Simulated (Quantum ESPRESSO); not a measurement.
**Input and output of a self-consistent single point for Hf2Hg (I4/mmm, 3 atoms in the cell) (Quantum ESPRESSO)**

Method: LDA (PZ), GBRV 1.5 ultrasoft (LDA) pseudopotentials (plane waves; Quantum ESPRESSO).

The input file:

```fortran
&control
   calculation = 'scf'
   outdir = './tmp'
   pseudo_dir = './'
   verbosity = 'high'
   tprnfor = .true.
   tstress = .true.
/
&system
   ibrav = 7
   celldm(1) = 6.2740608091
   celldm(3) = 3.484333256026
   nat = 3
   ntyp = 2
   ecutwfc = 40
   ecutrho = 320
   occupations = 'smearing'
   smearing = 'fermi-dirac'
   degauss = 0.0073499
/
&electrons
   conv_thr = 1.0e-11
   mixing_beta = 0.4
/
ATOMIC_SPECIES
Hf   178.4900  hf_lda_v1.uspp.F.UPF
Hg   200.5920  hg_lda_v1.uspp.F.UPF
ATOMIC_POSITIONS crystal
Hf    0.0000000000    0.6657300000    0.6657300000
Hf    0.0000000000    0.3342700000    0.3342700000
Hg    0.0000000000    0.0000000000    0.0000000000
K_POINTS automatic
6 6 6  0 0 0
```

Output (repeated stretches shortened):

```
     G-vector sticks info
     --------------------
     sticks:   dense  smooth     PW     G-vecs:    dense   smooth      PW
     Sum        1813     905    329                41575    14701    3139

     bravais-lattice index     =            7
     lattice parameter (alat)  =       6.2741  a.u.
     unit-cell volume          =     430.2648 (a.u.)^3
     number of atoms/cell      =            3
     number of atomic types    =            2
     number of electrons       =        36.00
     number of Kohn-Sham states=           22
     kinetic-energy cutoff     =      40.0000  Ry
     charge density cutoff     =     320.0000  Ry
     scf convergence threshold =      1.0E-11
     mixing beta               =       0.4000
     number of iterations used =            8  plain     mixing
     Exchange-correlation= SLA  PZ   NOGX NOGC
                           (   1   1   0   0   0   0   0)

     crystal axes: (cart. coord. in units of alat)
               a(1) = (   0.500000  -0.500000   1.742167 )
               a(2) = (   0.500000   0.500000   1.742167 )
               a(3) = (  -0.500000  -0.500000   1.742167 )

     reciprocal axes: (cart. coord. in units 2 pi/alat)
               b(1) = (  1.000000 -1.000000  0.000000 )
               b(2) = (  0.000000  1.000000  0.286999 )
               b(3) = ( -1.000000  0.000000  0.286999 )

     ./hf_lda_v1.uspp.F.UPF
     Pseudo is Ultrasoft + core correction, Zval = 12.0
     Using radial grid of  921 points,  8 beta functions with:
     Q(r) pseudized with  6 coefficients,  rinner =    1.200   1.200   1.200
                                                       1.200   1.200   1.200
                                                       1.200

     ./hg_lda_v1.uspp.F.UPF
     Pseudo is Ultrasoft + core correction, Zval = 12.0
     Using radial grid of  985 points,  6 beta functions with:
     Q(r) pseudized with  8 coefficients,  rinner =    2.000   2.000   2.000
                                                       2.000   2.000

     atomic species   valence    mass     pseudopotential
     Hf               12.00   178.49000     Hf( 1.00)
     Hg               12.00   200.59200     Hg( 1.00)

     16 Sym. Ops., with inversion, found

     point group D_4h(4/mmm)
     there are 10 classes
   Cartesian axes

     site n.     atom                  positions (alat units)
         1        Hf     tau(   1) = (   0.0000000   0.0000000   2.3196252  )
         2        Hf     tau(   2) = (   0.0000000   0.0000000   1.1647081  )
         3        Hg     tau(   3) = (   0.0000000   0.0000000   0.0000000  )

   Crystallographic axes

     site n.     atom                  positions (cryst. coord.)
         1        Hf     tau(   1) = (  0.0000000  0.6657300  0.6657300  )
         2        Hf     tau(   2) = (  0.0000000  0.3342700  0.3342700  )
         3        Hg     tau(   3) = (  0.0000000  0.0000000  0.0000000  )

     number of k points=    30  Fermi-Dirac smearing, width (Ry)=  0.0073
                       cart. coord. in units 2pi/alat
        k(    1) = (   0.0000000   0.0000000   0.0000000), wk =   0.0092593
        k(    2) = (  -0.1666667   0.0000000   0.0478332), wk =   0.0740741
        k(    3) = (  -0.3333333   0.0000000   0.0956663), wk =   0.0740741
   [... 27 lines left out ...]

     Dense  grid:    41575 G-vectors     FFT dimensions: (  72,  72,  72)

     Smooth grid:    14701 G-vectors     FFT dimensions: (  48,  48,  48)

     Initial potential from superposition of free atoms

     starting charge      32.0000, renormalised to      36.0000

     negative rho (up, down):  2.427E-01 0.000E+00

     Self-consistent Calculation

     iteration #  1     ecut=    40.00 Ry     beta= 0.40
     Davidson diagonalization with overlap

---- Real-time Memory Report at c_bands before calling an iterative solver
           317 MiB given to the printing process from OS
            74 MiB allocation reported by mallinfo(arena+hblkhd)
------------------
     ethr =  1.00E-02,  avg # of iterations =  2.4

     negative rho (up, down):  2.253E-01 0.000E+00

     total energy              =    -409.52850841 Ry
     estimated scf accuracy    <      32.51756830 Ry

     iteration #  2     ecut=    40.00 Ry     beta= 0.40
     Davidson diagonalization with overlap

---- Real-time Memory Report at c_bands before calling an iterative solver
           343 MiB given to the printing process from OS
           100 MiB allocation reported by mallinfo(arena+hblkhd)
------------------
     ethr =  1.00E-02,  avg # of iterations =  5.1

     negative rho (up, down):  2.223E-01 0.000E+00

     total energy              =    -418.60502414 Ry
     estimated scf accuracy    <      54.76515387 Ry

     iteration #  3     ecut=    40.00 Ry     beta= 0.40
     Davidson diagonalization with overlap

---- Real-time Memory Report at c_bands before calling an iterative solver
           344 MiB given to the printing process from OS
           100 MiB allocation reported by mallinfo(arena+hblkhd)
------------------
     ethr =  1.00E-02,  avg # of iterations =  3.9

     negative rho (up, down):  2.221E-01 0.000E+00

     total energy              =    -424.55084859 Ry
     estimated scf accuracy    <       2.18868039 Ry

   [... 11 blocks of this kind left out ...]

     iteration # 15     ecut=    40.00 Ry     beta= 0.40
     Davidson diagonalization with overlap

---- Real-time Memory Report at c_bands before calling an iterative solver
           352 MiB given to the printing process from OS
           103 MiB allocation reported by mallinfo(arena+hblkhd)
------------------
     ethr =  1.80E-12,  avg # of iterations =  2.0

     negative rho (up, down):  2.250E-01 0.000E+00

     total energy              =    -424.71964787 Ry
     estimated scf accuracy    <          2.9E-11 Ry

     iteration # 16     ecut=    40.00 Ry     beta= 0.40
     Davidson diagonalization with overlap

---- Real-time Memory Report at c_bands before calling an iterative solver
           352 MiB given to the printing process from OS
           103 MiB allocation reported by mallinfo(arena+hblkhd)
------------------
     ethr =  1.00E-13,  avg # of iterations =  4.3

     negative rho (up, down):  2.250E-01 0.000E+00

     End of self-consistent calculation

          k = 0.0000 0.0000 0.0000 (  1827 PWs)   bands (ev):

   -47.4580 -47.3927 -16.3470 -16.0620 -16.0620 -15.9111 -15.8085 -15.8085
     5.6035   6.4209   6.7502   7.2679   7.2679   7.5416  10.7884  12.3452
    12.7570  15.5571  16.3984  16.3985  16.5473  17.2365

     occupation numbers
     1.0000   1.0000   1.0000   1.0000   1.0000   1.0000   1.0000   1.0000
     1.0000   1.0000   1.0000   1.0000   1.0000   1.0000   1.0000   1.0000
     1.0000   0.0002   0.0000   0.0000   0.0000   0.0000

          k =-0.1667 0.0000 0.0478 (  1833 PWs)   bands (ev):

   -47.4509 -47.3944 -16.3379 -16.1686 -16.0391 -15.8787 -15.8689 -15.8197
     6.0861   6.5980   6.8916   7.0864   7.2703   7.4272  11.0166  12.4385
    13.0837  15.2802  15.5826  16.1312  16.3440  16.4529

     occupation numbers
     1.0000   1.0000   1.0000   1.0000   1.0000   1.0000   1.0000   1.0000
     1.0000   1.0000   1.0000   1.0000   1.0000   1.0000   1.0000   1.0000
     1.0000   0.0029   0.0001   0.0000   0.0000   0.0000

   [... 28 blocks of this kind left out ...]

     the Fermi energy is    14.6974 ev

!    total energy              =    -424.71964787 Ry
     estimated scf accuracy    <          3.4E-12 Ry
     smearing contrib. (-TS)   =      -0.00481740 Ry
     internal energy E=F+TS    =    -424.71483047 Ry

     The total energy is F=E-TS. E is the sum of the following terms:
     one-electron contribution =     -38.11762974 Ry
     hartree contribution      =      40.93280380 Ry
     xc contribution           =    -189.18688985 Ry
     ewald contribution        =    -238.34311468 Ry

     convergence has been achieved in  16 iterations

     negative rho (up, down):  2.250E-01 0.000E+00

     Forces acting on atoms (cartesian axes, Ry/au):

     atom    1 type  1   force =     0.00000000    0.00000000   -0.00327578
     atom    2 type  1   force =    -0.00000000    0.00000000    0.00327578
     atom    3 type  2   force =     0.00000000    0.00000000    0.00000000

     Total force =     0.004633     Total SCF correction =     0.000003

     negative rho (up, down):  2.250E-01 0.000E+00
          total   stress  (Ry/bohr**3)                   (kbar)     P=      -55.37
  -0.00039896   0.00000000   0.00000000          -58.69        0.00        0.00
   0.00000000  -0.00039896  -0.00000000            0.00      -58.69       -0.00
   0.00000000  -0.00000000  -0.00033126            0.00       -0.00      -48.73

   JOB DONE.
```

The run converged in 16 iterations.

The starting cell comes from a database of computed structures (which also holds hypothetical and non-ambient phases and stackings), without a prior relaxation at this level. Its lattice was rescaled by up to half a per cent. With a pressure of about -6 GPa the cell is away from its equilibrium volume at this level.

Cost on one core of a shared machine: roughly 2 min.
